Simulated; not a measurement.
Consider KBr in the rock salt structure (space group Fm-3m, No. 225; a = 6.705 Å). Axes: x, y, z lie along the cube axes.

Level of theory: PBE (PAW; 420 eV plane waves; no spin-orbit coupling).

Strains are applied to the cell and any free atomic positions relax; under biaxial strain the out-of-plane vector relaxes too.

One change was made to it. Results:

```tsv
quantity	base	after
electron mass	0.39 mₑ (at Γ)	0.39 mₑ (at Γ)
shortest interatomic distance	3.353 Å	3.372 Å
```

### Question
Which of these changes matches the shifts?
A. biaxial strain +0.42 %, plane normal [111], relaxed out of plane
B. biaxial strain +1.67 %, plane normal [111], relaxed out of plane
C. biaxial strain −1.25 %, plane normal [111], relaxed out of plane

### Answer
B, biaxial strain +1.67 %, plane normal [111], relaxed out of plane. For comparison, the shortest interatomic distance in the other runs: biaxial strain +0.42 %, plane normal [111], relaxed out of plane gives 3.358 Å; biaxial strain −1.25 %, plane normal [111], relaxed out of plane gives 3.339 Å.

The levels and masses belong to the bands next to the band gap. Effective masses come from finite differences of ±0.01 Å⁻¹. No phonon test of stability was made.
